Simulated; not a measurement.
The parent structure is HfS2 in the CdI2 type structure (space group P-3m1, No. 164; a = 3.6057 Å, c = 5.7676 Å; layered, stacked along the Cartesian z axis). Axes: x lies along a and z along c of the hexagonal cell.

Calculations: PBE-D3(BJ)/PAW, without spin-orbit coupling.

Base values:

```
Item                  Result
-------------------  -------
Smallest direct gap  1.81 eV
Band gap             0.85 eV
```

One thing is altered: uniaxial strain ε_xx = +5.28 %, all other strain components held at zero, atoms relaxed at fixed cell.

Q: What does the calculation give for the smallest direct gap after the change?

A: The smallest direct gap shrinks by 0.27 eV, from 1.81 eV to 1.54 eV.

Q: Estimate the effect on the valence-band top at Γ.

A: The valence-band top at Γ (three highest levels, from the VBM) amounts to 0.00, -0.22, -0.48 eV.

Q: How does this affect the band gap?

A: The band gap goes up by 0.14 eV (0.85 eV → 0.99 eV).

Q: Predict the new energy relative to the base.

A: The energy increases by 25 meV/atom.

Spin-orbit coupling, missing from the scalar runs, can matter with Hf. Stability against distortions was not tested.
